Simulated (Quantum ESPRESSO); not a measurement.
A self-consistent single point of K (Im-3m, 1 atom in the cell) with Quantum ESPRESSO.

Computed with PBE, GBRV 1.5 ultrasoft (PBE) pseudopotentials (plane waves; Quantum ESPRESSO).

```
K
1.0
   -2.67058     2.67058     2.67058
    2.67058    -2.67058     2.67058
    2.67058     2.67058    -2.67058
K
1
Cartesian
  0.00000   0.00000   0.00000
```

Reference input (self-consistent single point, DFT, PBE, plane waves, PSlibrary PAW (PBE) pseudopotentials): ecutwfc = 50 Ry; ecutrho = 350 Ry; occupations = smearing; smearing = gaussian; degauss = 0.0073499 Ry; potentials = {K: K.pbe-spn-kjpaw_psl.1.0.0.UPF}; K_POINTS = automatic 9 9 9 0 0 0; conv_thr = 1e-09 Ry; mixing_beta = 0.7. This run's input differs from it in these lines:

```diff
@@ -12,4 +12,4 @@
  ntyp = 1,
- ecutwfc = 50,
- ecutrho = 350,
+ ecutwfc = 40,
+ ecutrho = 200,
  occupations = 'smearing',
@@ -23,3 +23,3 @@
 ATOMIC_SPECIES
-K     39.0983  K.pbe-spn-kjpaw_psl.1.0.0.UPF
+K     39.0983  k_pbe_v1.4.uspp.F.UPF
 ATOMIC_POSITIONS {crystal}
```

Log, with long lists cut:

```
     Self-consistent Calculation

     iteration #  1     ecut=    40.00 Ry     beta= 0.70

     total energy              =     -56.92660202 Ry
     estimated scf accuracy    <       0.22450193 Ry

     iteration #  2     ecut=    40.00 Ry     beta= 0.70

     total energy              =     -56.98599290 Ry
     estimated scf accuracy    <       0.01181027 Ry

     iteration #  3     ecut=    40.00 Ry     beta= 0.70
     c_bands:  1 eigenvalues not converged
     c_bands:  1 eigenvalues not converged

     total energy              =     -56.98789218 Ry
     estimated scf accuracy    <       0.00071084 Ry

   [... 5 blocks of this kind left out ...]

     iteration #  9     ecut=    40.00 Ry     beta= 0.70

     total energy              =     -56.98834500 Ry
     estimated scf accuracy    <          3.8E-09 Ry

     iteration # 10     ecut=    40.00 Ry     beta= 0.70
     End of self-consistent calculation

     the Fermi energy is     1.6563 ev

!    total energy              =     -56.98834500 Ry
     estimated scf accuracy    <          1.4E-10 Ry
     smearing contrib. (-TS)   =      -0.00024396 Ry
     internal energy E=F+TS    =     -56.98810104 Ry

     convergence has been achieved in  10 iterations

     Forces acting on atoms (cartesian axes, Ry/au):

     atom    1 type  1   force =     0.00000000    0.00000000    0.00000000

     Total force =     0.000000     Total SCF correction =     0.000000

          total   stress  (Ry/bohr**3)                   (kbar)     P=       -6.39
  -0.00004345  -0.00000000  -0.00000000           -6.39       -0.00       -0.00
  -0.00000000  -0.00004345  -0.00000000           -0.00       -6.39       -0.00
  -0.00000000  -0.00000000  -0.00004345           -0.00       -0.00       -6.39

   JOB DONE.
```

The run converged in 10 iterations. Against the reference run the pressure goes from -0.19 to -0.64 GPa. The potential and both cutoffs changed together, and the stress was not converged against the cutoffs, so this shift may be largely a basis-set artefact and is no measure of the potentials' difference; potassium is so soft that it matters. The full log also holds: “c_bands:  1 eigenvalues not converged”.

The starting cell comes from a database of computed structures (which also holds hypothetical and non-ambient phases and stackings), without a prior relaxation at this level. Its lattice was rescaled by a random factor within 2.5 % of one.
